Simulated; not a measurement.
An input (plane-wave PAW DFT at the r2SCAN+rVV10 level (500 eV), no spin-orbit coupling, earlier PAW set):

Input:
```yaml
crystal:
  lattice:
    - [3.0314397801, 0, 0]
    - [-1.51571989, 2.6253038596, 0]
    - [0, 0, 11.0327031804]
  atoms:
    - { symbol: Mo, position: [0.3333333333, 0.6666666667, 0.25] }
    - { symbol: Mo, position: [0.6666666667, 0.3333333333, 0.75] }
    - { symbol: S, position: [0.3333333333, 0.6666666667, 0.6082597455] }
    - { symbol: S, position: [0.6666666667, 0.3333333333, 0.1082597455] }
    - { symbol: S, position: [0.6666666667, 0.3333333333, 0.3917402545] }
    - { symbol: S, position: [0.3333333333, 0.6666666667, 0.8917402545] }
basis: { ecutwfc: 500, ecutrho_ratio: 4, xc_grid: 4, fft_grid_basis: typed }
kpoints: { mp_grid: { grid: [12, 12, 3] } }
hamiltonian:
  xc: r2scan
  dispersion: rvv10
  pseudopotentials: { paw: { folder: ./paw }, kind: paw }
scf: { occupations: { method: fermi_dirac, width: 0.05 } }
relax: { f_tol: 0.01, max_steps: 60, cell: { stress_tol: 0.02, p_target: 30 } }
output: { forces: true, stress: true }
checkpoint: { write: state.ck, write_every: 1000 }
```

Which symmetry and how many k-points will the program report, and about how many plane waves at Γ?

Space group P63/mmc (ITA 194) with 24 operations, k-points 38 of 432, and 2261 plane waves at Γ.

The mesh was chosen for an insulator and is coarse for the gapless case. Load acts through the strain it causes; cell and atoms are relaxed under it. Whether these cells are dynamically stable was not tested. No other phases were tried under pressure. The final runs are not spin-polarised. The cell was made from MoS2 in the 2H-MoS2 type structure (space group P6_3/mmc, No. 194; layered, stacked along the Cartesian z axis) by compression. As printed it is at about 22.5 GPa, and the run relaxes it from there to 30 GPa.
